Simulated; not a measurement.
Worked calculations on one periodic cell of amorphous Ti20O41Ag2: Ti20O41Ag2, 63 atoms, volume 797.8 Å³, made by a melt-quench on the CHGNet potential and relaxed with DFT. O atoms were pushed apart under 1.9 Å during the dynamics, to hinder bonds among them. It is a model cell: composition and starting density were chosen by hand, and all elements were melted together. Method: PBE, scalar-relativistic without spin-orbit coupling (plane waves to 420 eV, PAW). Sampling: a 2×2×2 Γ-centred mesh; Fermi-Dirac width 0.02 eV; no spin polarisation. Its volume was relaxed, its shape was free, and it stands at a mean pressure of 0.1 GPa with stress components up to 0.2 GPa; the relaxation ran on the zone centre alone. Its density went from a set 3.87 to 3.81 g/cm³. The cell is small and was quenched far faster than a real film, so it is one sample of the glass.

Four energies for an added electron at PBE on the zone centre alone (charged cells in a uniform background, spin-polarised): neutral at the neutral geometry -88512.852 eV; charged at the neutral geometry -88503.614 eV; charged and relaxed -88503.664 eV; neutral at the charged geometry -88512.783 eV.

### Question
Find the two relaxation energies and their sum, the reorganisation energy.

### Answer
On charging: -88503.614 − (-88503.664) = 0.050 eV. On discharging: -88512.783 − (-88512.852) = 0.069 eV. The sum is 0.119 eV. The carrier's level spreads over 20 of the 63 atoms' worth, more than a fifth of the atoms or a third of the atoms of its main element (six at least), and the sum is small, so it counts as a band carrier, whose relaxation energy shrinks as the cell grows. PBE's self-interaction favours spread-out carriers, so a hybrid can localise more.

Four energies for a hole at PBE on the zone centre alone (charged cells in a uniform background, spin-polarised): neutral at the neutral geometry -88512.852 eV; charged at the neutral geometry -88519.480 eV; charged and relaxed -88519.668 eV; neutral at the charged geometry -88512.483 eV.

### Question
Find the two relaxation energies and their sum, the reorganisation energy.

### Answer
On charging: -88519.480 − (-88519.668) = 0.188 eV. On discharging: -88512.483 − (-88512.852) = 0.369 eV. The sum is 0.557 eV. The carrier's level spreads over 6 of the 63 atoms' worth, so it counts as partly localised, most on one Ag atom with neighbours O 2.22 Å, O 2.23 Å (neutral geometry). The values are uncorrected: the image energy of a point charge in this cell, 2.84 × 14.40 / (2 × 9.3) = 2.2 eV before screening, is screened by electrons alone at the fixed geometry and by ions too after relaxing, and the carrier can be spread before it relaxes, so the charging term can be off by up to that value times 1/ε∞, some tenths of an eV. The discharging term compares two neutral cells, which have no such image energy. PBE's self-interaction favours spread-out carriers, so a hybrid can localise more.
